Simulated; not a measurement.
The parent structure is KNbO3 in the cubic perovskite structure (space group Pm-3m, No. 221; a = 3.9865 Å).

Modification: full substitution Nb → Ta; the structure is relaxed again.

Levels (PAW): PBEsol (420 eV, no spin-orbit coupling); r2SCAN (500 eV, spin-orbit coupling left out); HSE06 (420 eV, no spin-orbit coupling).

One geometry, relaxed with PBEsol, under each level:

```tsv
level	band gap	lowest conduction level above the VBM at special points	pressure
PBEsol	2.14 eV	Γ 2.14 eV; X 2.30 eV; M 5.07 eV; R 6.50 eV	0.00 GPa
r2SCAN	2.64 eV	Γ 2.64 eV; X 2.79 eV; M 5.51 eV; R 6.96 eV	0.77 GPa
HSE06	(withheld)	(withheld)	–
```

Give the withheld HSE06 results.


- HSE06, band gap: 3.59 eV
- HSE06, lowest conduction level above the VBM at special points: Γ 3.59 eV; X 3.75 eV; M 6.69 eV

Single points use the geometry relaxed with PBEsol. Their cutoffs differ, which shifts pressures a little. The hybrid gap comes from the SCF mesh plus the semilocal run's edge points and a few special points and is an upper bound. With Ta present, leaving out spin-orbit coupling can change the band edges. Whether these cells are dynamically stable was not tested. Many cubic perovskites are stable only at high temperature; tilts and polar distortions were not tested. This is not the structure that KNbO3 has at room temperature and ambient pressure.
